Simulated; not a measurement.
**CH3 on the 1x1 (111) surface of fcc Pd, one in a 2x2 cell, started at the site 'top Pd'**

Method: r2SCAN, at the PBE geometry and the start's symmetry (plane waves to 500 eV, PAW).

Model: 20-atom slab, 6.8 Å thick at the start under the adsorbate (thin: gaps and levels are the slab's own), 6x6x1 mesh, Fermi-Dirac 0.1 eV, dipole correction, single point; on the structure that PBE left under its start's symmetry; spin-polarised, no spin-orbit, no U, no dispersion correction. The program's check for a lower electronic state was not made. The run ended with the Pd slab ferromagnetic: the cell's moment sits on the Pd atoms, with almost none on CH3. Real bulk Pd is paramagnetic; the values below are for this magnetised slab. At the end CH3 is bonded to Pd. In PBE it is, or lies within 0.03 eV of, the lowest of the starts that converged; the order may differ at this level.

```json
{
 "adsorption energy against CH4(g) − ½ H2(g) at the same level": "0.35 eV",
 "work_function_of_the_top_face": "4.64 eV",
 "change_of_the_work_function": "-0.59 eV",
 "change_of_the_step_from_the_bottom_to_the_top_vacuum_level_against_the_clean_slab": "-0.55 eV",
 "height of the binding atom over the mean of the host atoms within 0.3 Å of the top one": "2.171 Å",
 "magnetic_moment_of_the_cell": "5.58 μB",
 "nearest_host_atoms_of_the_binding_atom": "Pd at 2.05 Å, Pd at 3.56 Å, Pd at 3.56 Å"
}
```

A negative adsorption energy means that the adsorbate is more stable on the surface than in its reference.
